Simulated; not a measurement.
# Effect of tensor shear ε_xz = +0.71 % on ZnSnP2

The parent structure is ZnSnP$_{2}$ in the chalcopyrite structure (space group I-42d, No. 122; a = 5.6219 Å, c = 11.2817 Å). Axes: x, y, z lie along a, b, c of the conventional cell.

Modification: tensor shear ε_xz = +0.71 % (engineering shear γ = 0.0142); the atoms relax in the strained cell.

Method: PBEsol, PAW, 420 eV (scalar-relativistic without spin-orbit coupling), earlier PAW set. Γ-centred 8×8×8 mesh, Fermi–Dirac width 0.05 eV.

The volume per atom hardly moves (22.29 Å³ against 22.28 Å³) and the shortest interatomic distance shrinks by 0.004 Å, from 2.360 Å to 2.356 Å. The energy goes up by 0.8 meV/atom and the pressure (mean of the normal stresses, compression positive) is still 0.00 GPa. The band gap decreases by 0.05 eV to 0.74 eV and the gap character stays direct at Γ. The electron mass changes from 0.070 mₑ along c, 0.065 mₑ across (at Γ) to 0.070 mₑ along z, 0.065 mₑ across (at Γ) and the valence-band top at Γ (three highest levels, from the VBM) becomes 0.00, -0.05, -0.10 eV (base: 0.00, 0.00, -0.01 eV). The valley order (the lowest conduction-band minima on the path, energy above the VBM, named in the base's zone) is Γ 0.74 eV; X (0, 0, 1/2) 0.93 eV; M (1/2, 1/2, 1/2) 1.10 eV and the stress (xx, yy, zz, yz, xz, xy; compression positive) is (0.00, 0.00, 0.01, 0.00, -0.76, 0.00) GPa.

Final structure:

```
CELL_PARAMETERS angstrom
     -2.77088     2.81093     5.62090
      2.85098    -2.81093     5.66082
      2.77088     2.81093    -5.62090
ATOMIC_POSITIONS crystal
  Zn 0.74869 0.25022 0.49890
  Zn 0.99868 0.99978 0.99847
  Sn 0.24904 0.75026 0.49932
  Sn 0.49906 0.49974 0.99878
  P  0.10148 0.12500 0.47648
  P  0.65045 0.62500 0.52545
  P  0.37602 0.89923 0.02581
  P  0.87657 0.35077 0.97679
```

Effective masses come from finite differences of ±0.01 Å⁻¹. Whether these cells are dynamically stable was not tested. k-point labels follow each cell's own Brillouin zone.
